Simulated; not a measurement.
**rocksalt MgSe (Fm-3m) under uniaxial stress along [001]**

Cell and atoms are relaxed with PBEsol to each stress (compression positive); bands and masses by PBEsol with spin-orbit coupling, rigid bands (plane waves, PAW). Strains are changes of length against the unloaded cell.

```cif
data_MgSe
_chemical_formula_sum 'Mg1 Se1'
_space_group_name_H-M_alt 'P 1'
_space_group_IT_number 1
_cell_length_a 3.85357
_cell_length_b 3.85357
_cell_length_c 3.85357
_cell_angle_alpha 60.000
_cell_angle_beta 60.000
_cell_angle_gamma 60.000
loop_
_space_group_symop_operation_xyz
  'x, y, z'
loop_
_atom_site_label
_atom_site_type_symbol
_atom_site_fract_x
_atom_site_fract_y
_atom_site_fract_z
_atom_site_occupancy
Mg1 Mg 0.00000 0.00000 0.00000 1
Se1 Se 0.50000 0.50000 0.50000 1
```

| stress (GPa) | strain [001] (%) | strain [100] (%) | gap (eV) | mₑ* [001] | mₑ* [100] | mₕ* [001] | mₕ* [100] |
|---|---|---|---|---|---|---|---|
| -2.00 | 1.99 | -0.40 | 1.545 | 0.25 | 0.33 | 0.62 | 1.00 |
| -1.00 | 0.94 | -0.19 | 1.592 | 0.25 | 0.32 | 0.88 | 0.99 |
| 0 | 0 | 0 | 1.636 | 0.29 | 0.29 | 0.95 | 0.95 |
| 1.00 | -0.85 | 0.18 | 1.597 | 0.39 | 0.26 | 1.00 | 0.94 |
| 2.00 | -1.63 | 0.36 | 1.559 | 0.45 | 0.26 | 1.06 | 0.84 |

[001] is the direction of the load; [010] strains as [100]. Masses are conductivity masses at 300 K in electron masses.

### Question
From the two loads next to zero, find the Young modulus and the ratio of transverse to axial strain.

### Answer
Between -1.00 and 1.00 GPa the strain along [001] changes by -1.79 % and that along [100] by 0.37 %. The modulus is 2.00/0.0179 = 112 GPa and the ratio of the strains 0.21 (PBEsol, atoms relaxed). Along [001] C₁₁ = E(1 − ν)/((1 + ν)(1 − 2ν)) and C₁₂ = C₁₁ν/(1 − ν), which gives C₁₁ ≈ 125 GPa and C₁₂ ≈ 33 GPa.

### Question
Is the response still linear at the largest tension?

### Answer
The modulus predicts 1.79 % at -2.00 GPa; the table has 1.99 %, so the crystal is softer there.

### Question
How fast does the gap move on either side of zero load?

### Answer
Under tension, (1.592 − 1.636) eV over -1.00 GPa = 44 meV/GPa, or about -4.7 eV per unit strain; under compression, (1.559 − 1.636) eV over 2.00 GPa = -38 meV/GPa, or about 4.7 eV per unit strain. The two slopes part by 82 meV/GPa; gaps are resolved to about 0.01 eV, which allows 15 meV/GPa, so they differ, even in sign: the gap has a turning point near zero load.

### Question
Take the carrier density and the relaxation time as fixed, so that ρ ∝ m*. What gauge factor (Δρ/ρ)/ε follows for current along [001] at the loads next to zero?

### Answer
electrons at -1.00 GPa: (0.25/0.29 − 1)/0.0094 ≈ -15; electrons at 1.00 GPa: (0.39/0.29 − 1)/-0.0085 ≈ -41. These are means over a finite load; the small-strain gauge factor differs, most where the load has already emptied the upper valleys or bands. Carriers and loads whose mass moves by under 12 % aren't resolved and aren't listed. The change of shape, which adds a term of order 1 to 2, and that of the scattering between valleys or bands are left out.

Masses are those of dilute carriers in rigid bands with one relaxation time, without polarons. Third decimals of gaps are kept for the arithmetic. Every relaxation keeps the rocksalt phase (space group I4/mmm under this load), so a transition, a distortion that breaks the symmetry or fracture can't show.
